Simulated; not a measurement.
CsCaF3 (Pm-3m, No. 221, 5 atoms in the cell; start mp-7104) was calculated with PBEsol (PAW).

Settings: plane-wave cutoff 500 eV, 10×10×10 k mesh, Fermi–Dirac smearing 0.05 eV, scalar-relativistic PAW data made under PBE.

Cell (relaxed at this level):

```cif
data_CaCsF3
_chemical_formula_sum 'Cs1 Ca1 F3'
_space_group_name_H-M_alt 'Pm-3m'
_space_group_IT_number 221
_space_group_name_Hall '-P 4 2 3'
_cell_length_a 4.49330
_cell_length_b 4.49330
_cell_length_c 4.49330
_cell_angle_alpha 90.000
_cell_angle_beta 90.000
_cell_angle_gamma 90.000
loop_
_atom_site_label
_atom_site_type_symbol
_atom_site_symmetry_multiplicity
_atom_site_Wyckoff_symbol
_atom_site_fract_x
_atom_site_fract_y
_atom_site_fract_z
_atom_site_occupancy
Cs1 Cs 1 a 0.00000 0.00000 0.00000 1
Ca1 Ca 1 b 0.50000 0.50000 0.50000 1
F1 F 3 c 0.00000 0.50000 0.50000 1
```

**Question.** Give the computed band gap.

**Answer.** 
* **band gap**: 7.10 eV (on the SCF k mesh)

Note: the relaxation could not lower the start's symmetry, so the cell can be a saddle point above a distorted one.

Spin–orbit coupling is not included.

A start named mp-… is a Materials Project structure, which need not be a measured phase.
